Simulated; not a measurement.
Take OsSb2 (space group Pnnm, No. 58; a = 5.955 Å, b = 6.688 Å, c = 3.205 Å) as the base.

It is then changed as follows: a hydrostatic pressure of 0.3 GPa.

Levels (PAW): PBEsol (420 eV, scalar-relativistic without spin-orbit coupling); HSE06 (420 eV, no spin-orbit coupling).

The geometry is relaxed with PBEsol.

| Item | Value |
|---|---|
| PBEsol lowest conduction level above the VBM at special points | Z 1.07 eV; T 1.08 eV; R 1.11 eV; Γ 2.20 eV |

Task: Predict the lowest conduction level above the VBM at special points from HSE06.

Result: The lowest conduction level above the VBM at special points becomes Z 1.79 eV; T 1.85 eV; R 1.92 eV; Γ 2.82 eV (PBEsol: Z 1.07 eV; T 1.08 eV; R 1.11 eV; Γ 2.20 eV).

Single points use the geometry relaxed with PBEsol. The hybrid gap comes from the SCF mesh plus the semilocal run's edge points and a few special points and is an upper bound. The levels and masses belong to the bands next to the band gap. Load acts through the strain it causes; cell and atoms are relaxed under it. Whether these cells are dynamically stable was not tested.
